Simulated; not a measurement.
System: interstitial H in ZnF2 (P4_2/mnm) (charge state +1). Calculation: PBE, PAW (plane waves to 420 eV).

Cell of 72 host sites held at the relaxed PBE lattice; the Γ point alone; Fermi-Dirac width 0.01 eV, spin-restricted; finite-size errors left in. No zero-point or tunnelling terms. The charge state is imposed; whether it is stable for some Fermi level was not computed. Sites that were not tried may lie lower.

Barriers: single points on a 2×2×2 k-point mesh shifted by half a step at the bands' geometries.

The step: several atoms move together, H the farthest. Atoms about the jump, Cartesian Å from the middle of the jump, before and after:

| atom | x0 | y0 | z0 | x1 | y1 | z1 |
|---|---|---|---|---|---|---|
| H1 | -0.41 | -0.10 | -0.33 | 0.41 | 0.10 | 0.33 |
| F2 | 0.55 | -0.73 | -0.33 | 0.83 | -0.84 | -0.25 |
| F3 | 0.62 | 1.48 | 1.26 | 0.42 | 1.03 | 0.98 |
| F4 | -1.40 | 0.56 | -0.33 | -1.91 | 0.87 | -0.35 |
| F5 | -1.45 | -1.66 | 1.26 | -1.37 | -1.56 | 1.25 |
| Zn6 | 2.04 | 0.00 | 1.33 | 2.35 | -0.09 | 1.39 |
| F7 | 0.62 | 1.48 | -1.92 | 0.53 | 1.39 | -1.92 |
| Zn8 | -0.34 | 2.47 | -0.33 | -0.52 | 2.41 | -0.42 |
| Zn9 | -0.50 | -2.66 | -0.33 | -0.51 | -2.57 | -0.34 |
| Zn10 | 2.04 | 0.00 | -1.99 | 2.03 | -0.03 | -1.95 |
| F11 | -1.45 | -1.66 | -1.92 | -1.38 | -1.57 | -1.91 |
| F12 | 2.91 | 0.77 | -0.33 | 2.93 | 0.80 | -0.29 |
| F13 | 1.01 | -0.97 | 2.81 | 1.12 | -1.00 | 2.79 |
| Zn14 | -2.86 | -0.18 | 1.32 | -2.85 | -0.10 | 1.25 |
| F15 | -1.84 | 0.79 | 2.81 | -1.87 | 0.85 | 2.82 |
| F16 | 0.57 | -3.36 | 1.23 | 0.53 | -3.41 | 1.23 |
| Zn17 | -2.86 | -0.18 | -1.99 | -2.84 | -0.10 | -1.93 |

**Question.** Where do these atoms stand at the saddle point, and how high is it?

**Answer.** 
```csv
atom,x,y,z
H1,0.12,-0.09,0.10
F2,0.69,-0.81,-0.26
F3,0.50,1.24,1.15
F4,-1.74,0.75,-0.33
F5,-1.38,-1.60,1.23
Zn6,2.20,0.01,1.39
F7,0.57,1.40,-1.92
Zn8,-0.46,2.42,-0.37
Zn9,-0.56,-2.68,-0.34
Zn10,2.09,0.04,-2.02
F11,-1.40,-1.62,-1.90
F12,2.91,0.79,-0.33
F13,1.07,-0.99,2.79
Zn14,-2.85,-0.11,1.26
F15,-1.86,0.81,2.82
F16,0.54,-3.40,1.21
Zn17,-2.82,-0.11,-1.93
```
It lies 0.23 eV above the start and 0.061 eV above the end. The saddle point's order was not checked.
